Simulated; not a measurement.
A geometry from early in the relaxation of the (111)A surface of zinc-blende GaSb, Ga-terminated, 2x2 with 3 F on 4 top atoms (bottom of the slab: 3 H on 4 bottom sites).

Host crystal: zinc-blende GaSb, a metal or without a clear band gap (PBE, scalar-relativistic without spin-orbit coupling).

```yaml
crystal:
  lattice:
    - [8.78596, 0.00000, 0.00000]
    - [-4.39298, 7.60887, 0.00000]
    - [0.00000, 0.00000, 31.50000]
  atoms:
    - { symbol: Sb, position: [0.00000, 0.00000, 0.31449] }
    - { symbol: Sb, position: [0.50000, 0.00000, 0.31449] }
    - { symbol: Sb, position: [0.00000, 0.50000, 0.31449] }
    - { symbol: Sb, position: [0.50000, 0.50000, 0.31449] }
    - { symbol: Ga, position: [0.33333, 0.16667, 0.34295] }
    - { symbol: Ga, position: [0.83333, 0.16667, 0.34295] }
    - { symbol: Ga, position: [0.33333, 0.66667, 0.34295] }
    - { symbol: Ga, position: [0.83333, 0.66667, 0.34295] }
    - { symbol: Sb, position: [0.33333, 0.16667, 0.42836] }
    - { symbol: Sb, position: [0.83333, 0.16667, 0.42836] }
    - { symbol: Sb, position: [0.33333, 0.66667, 0.42836] }
    - { symbol: Sb, position: [0.83333, 0.66667, 0.42836] }
    - { symbol: Ga, position: [0.16667, 0.33333, 0.45682] }
    - { symbol: Ga, position: [0.66667, 0.33333, 0.45682] }
    - { symbol: Ga, position: [0.16667, 0.83333, 0.45682] }
    - { symbol: Ga, position: [0.66667, 0.83333, 0.45682] }
    - { symbol: Sb, position: [0.16667, 0.33333, 0.54222] }
    - { symbol: Sb, position: [0.66667, 0.33333, 0.54222] }
    - { symbol: Sb, position: [0.16667, 0.83333, 0.54222] }
    - { symbol: Sb, position: [0.66667, 0.83333, 0.54222] }
    - { symbol: Ga, position: [0.00000, 0.00000, 0.57069] }
    - { symbol: Ga, position: [0.50000, 0.00000, 0.57069] }
    - { symbol: Ga, position: [0.00000, 0.50000, 0.57069] }
    - { symbol: Ga, position: [0.50000, 0.50000, 0.57069] }
    - { symbol: Sb, position: [0.00000, 0.00000, 0.65609] }
    - { symbol: Sb, position: [0.50000, 0.00000, 0.65609] }
    - { symbol: Sb, position: [0.00000, 0.50000, 0.65609] }
    - { symbol: Sb, position: [0.50000, 0.50000, 0.65609] }
    - { symbol: Ga, position: [0.33333, 0.16667, 0.68456] }
    - { symbol: Ga, position: [0.83333, 0.16667, 0.68456] }
    - { symbol: Ga, position: [0.33333, 0.66667, 0.68456] }
    - { symbol: Ga, position: [0.83333, 0.66667, 0.68456] }
    - { symbol: H, position: [0.00000, 0.00000, 0.25861] }
    - { symbol: H, position: [0.50000, 0.00000, 0.25861] }
    - { symbol: H, position: [0.00000, 0.50000, 0.25861] }
    - { symbol: F, position: [0.33333, 0.16667, 0.74139] }
    - { symbol: F, position: [0.83333, 0.16667, 0.74139] }
    - { symbol: F, position: [0.33333, 0.66667, 0.74139] }
```

Set-up: 38 atoms, 15.2 Å thick at the start with caps and adatoms; mesh 3x3x1; 0.025 eV smearing; dipole correction on; one frame; held to the start's symmetry, so lower structures may exist; no spin, no spin-orbit, no U.

### Question
Which of the free atoms feel forces over three tenths of the largest in PBE, and what are they? Held atoms (counted from 1): 9, 10, 11, 12, 13, 14, 15, 16.

### Answer


```json
[
 {"atom": "Ga32", "Fx (eV/Å)": "0.02", "Fy": "0.01", "Fz": "-0.78"},
 {"atom": "Ga5", "Fx (eV/Å)": "-0.01", "Fy": "0.71", "Fz": "-0.09"},
 {"atom": "Ga7", "Fx (eV/Å)": "0.61", "Fy": "-0.36", "Fz": "-0.09"},
 {"atom": "Ga8", "Fx (eV/Å)": "-0.61", "Fy": "-0.35", "Fz": "-0.06"},
 {"atom": "Sb4", "Fx (eV/Å)": "-0.01", "Fy": "0.00", "Fz": "-0.62"},
 {"atom": "H33", "Fx (eV/Å)": "-0.01", "Fy": "0.01", "Fz": "0.54"},
 {"atom": "H35", "Fx (eV/Å)": "0.00", "Fy": "-0.02", "Fz": "0.54"},
 {"atom": "H34", "Fx (eV/Å)": "0.01", "Fy": "0.01", "Fz": "0.53"},
 {"atom": "Sb25", "Fx (eV/Å)": "-0.03", "Fy": "0.13", "Fz": "0.38"},
 {"atom": "Sb27", "Fx (eV/Å)": "0.10", "Fy": "-0.09", "Fz": "0.38"},
 {"atom": "Sb28", "Fx (eV/Å)": "-0.11", "Fy": "-0.06", "Fz": "0.35"},
 {"atom": "F36", "Fx (eV/Å)": "-0.02", "Fy": "0.02", "Fz": "-0.26"},
 {"atom": "F38", "Fx (eV/Å)": "0.01", "Fy": "-0.02", "Fz": "-0.26"},
 {"atom": "Ga22", "Fx (eV/Å)": "-0.06", "Fy": "-0.04", "Fz": "0.24"},
 {"atom": "F37", "Fx (eV/Å)": "0.02", "Fy": "0.01", "Fz": "-0.23"}
]
```
